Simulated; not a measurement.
```xyz
12
Lattice="2.6442 0.0000 0.0000 -1.3221 2.2900 0.0000 0.0000 0.0000 30.3195" Properties=species:S:1:pos:R:3 pbc="T T T"
Zn     0.0000     0.0000     0.0000
Zn     0.0000     1.5266     2.5448
Zn     0.0000     0.0000     5.0620
Zn     0.0000     1.5266     7.5799
Zn     0.0000     0.0000    10.0978
Zn     0.0000     1.5266    12.6150
Zn     0.0000     0.0000    15.1598
Zn     0.0000     3.0533    17.7045
Zn     0.0000     0.0000    20.2218
Zn     0.0000     3.0533    22.7396
Zn     0.0000     0.0000    25.2575
Zn     0.0000     3.0533    27.7748
```

The numbers are results of PBE (plane waves to 420 eV, PAW), not measurements. Scalar-relativistic, without spin–orbit coupling. Its k-point mesh 27×27×4, Fermi–Dirac width 0.1 eV.

Problem. This stack holds a planar fault. Which, and at what energy?

Solution. 2 × I1 fault in 2H of Zn, layers chhhhhchhhhh; about 50 mJ/m² each.
